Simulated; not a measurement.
# A computed series for ZnCu2SnS4: point defects

Base system: a 24-atom supercell of ZnCu$_{2}$SnS$_{4}$ (space group I-4, No. 82; a = 5.3737 Å, c = 10.7540 Å) at its relaxed geometry.

One neutral defect a cell, atoms relaxed at fixed cell.

Calculations: PBEsol, scalar-relativistic without spin-orbit coupling.

```csv
variant,gap of the supercell,total moment of the cell,pressure,largest displacement of a host atom from its site in the perfect cell
perfect supercell,0.11 eV,–,0.0 GPa,–
Pd on a Sn site,zero,0.6 μB,-2.0 GPa,0.18 Å
Sn on a S site (antisite),0.17 eV,0.0 μB,2.4 GPa,0.55 Å
"Sn on a Cu site (antisite), symmetric start",zero,0.7 μB,5.2 GPa,0.58 Å
```

The magnetic state is the one reached from the starting moments; the real material's order can differ, and small cells can't hold many antiferromagnetic ones. In so small a cell the defect repeats every few ångströms: this is an ordered compound, not a dilute defect. A case with no gap was solved on a k-mesh chosen for an insulator, which is coarse for it. Defects with a symmetric start kept the site's symmetry and may sit on a saddle; the others started slightly shaken. Starting moments died away, wholly or in part, for Sn on a S site (antisite) and Sn on a Cu site (antisite); another magnetic solution may exist. Spin-polarised in the final run: Pd on a Sn site, Sn on a S site (antisite) and Sn on a Cu site (antisite); the other runs are not. A zero or small gap of ZnCu2SnS4 can be the functional's error rather than a property of the material.
